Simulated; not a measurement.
We consider L1₂ (Cu3Au-type) Pt3Co, described by LDA (PAW).

Input file:

Input:
```yaml
crystal:
  lattice:
    - [-3.831, 0.0, 0.0]
    - [0.0, -3.831, 0.0]
    - [0.0, 0.0, -3.831]
  atoms:
    - { symbol: Co, position: [0.0, 0.0, 0.0], spin: 2.0 }
    - { symbol: Pt, position: [0.0, 0.5, 0.5], spin: 0.0 }
    - { symbol: Pt, position: [0.5, 0.0, 0.5], spin: 0.0 }
    - { symbol: Pt, position: [0.5, 0.5, 0.0], spin: 0.0 }
basis:
  ecutwfc: 520
  ecutrho_ratio: 4
  xc_grid: 2
kpoints:
  mp_grid: { grid: [14, 14, 14] }
hamiltonian:
  xc: lda
  dispersion: none
  pseudopotentials: { kind: paw }
scf:
  occupations: { method: fermi_dirac, width: 0.05 }
  convergence: { dr2_threshold: 0.0000000004 }
output:
  forces: true
  stress: true
  eigenvalues: true
magnetization:
  spin_polarized: true
```

Output (set-up and result lines):

```
Crystal: 4 atoms, lattice volume = 56.226 Å³
Basis set: ecut = 520 eV, 1503 PW (Γ), exchange–correlation on 60×60×60 points (8 copies of the dense FFT grid, shifted against one another)
Bands: 44, of which v1, the nominal top of the filled ones, is band 36 counted from 1 (35 counted from 0)
Symmetry: 48 space group operations
Space group: Pm-3m (ITA 221), of the structure as read, at distance tolerance 3.8e-5 Å
k-points: 120 of 2744
Initial density: superposition of atomic densities (chi_scale 0.1, normalization cell)
Functional: x = slater, c = lda
spin=Collinear: Kerker preconditioning applied to the charge; magnetization (m = ρ↑ − ρ↓) channel mixes plain (no charge-response kernel on spin).
SCF 1 converged in 16 iterations: F = -41797.874422 eV  dr2 = 1.69e-10
SCF converged after 16 iterations
Magnetization: 2.6233 μB (36.8117 up, 34.1883 down)
Free energy (F): -41797.874422 eV
Internal energy: -41797.830402 eV  (E = F + TS)
E sigma→0 (E₀):  -41797.852412 eV
Fermi energy:    22.242256 eV
--- Forces (eV/Å), atoms counted from 1 ---
  atom   1  Co     0.00000000    -0.00000000    -0.00000000
  atom   2  Pt    -0.00000000    -0.00000000     0.00000000
  atom   3  Pt    -0.00000000     0.00000000     0.00000000
  atom   4  Pt    -0.00000000     0.00000000     0.00000000
--- Stress (GPa, compression-positive) ---
       -6.355910       0.000000       0.000000
        0.000000      -6.355910       0.000000
        0.000000       0.000000      -6.355910
  P = ⅓ Tr σ = -6.3559 GPa (-63.559 kbar)
```

The PAW data were made under PBE.

Note: cell and atoms aren't relaxed at this level (pressure -6.4 GPa).

Cost on a shared machine: around 60 core-seconds (rough).

The program is an electronic-structure code.
